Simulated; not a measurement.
O vacancy in metastable polar orthorhombic ZrO2 (start: the O(1,3-fold) site; 96-site cell, 2×2×2 shifted sampling), charge +2. Computed with PBE, PAW (plane waves to 420 eV).

```yaml
total_energy_of_the_defect_cell: -169823.1227 eV
total_energy_of_the_perfect_cell: -170366.7750 eV
"μ(O) in O2 molecule in a box, atoms added −1": -564.9684 eV
"Δμ(O), Zr-rich": -5.095 eV
valence-band maximum on the cell's zero: 10.814 eV
image_correction_with_alignment: 0.113 eV
fermi_level_above_the_maximum: 0.70 eV
```

Work out the formation energy.

E_f = E(defect) − E(perfect) − Σ n μ + q (E_VBM + E_F) + E_corr = 543.652 − (570.063) + (23.027) + (0.113) = -3.27 eV.
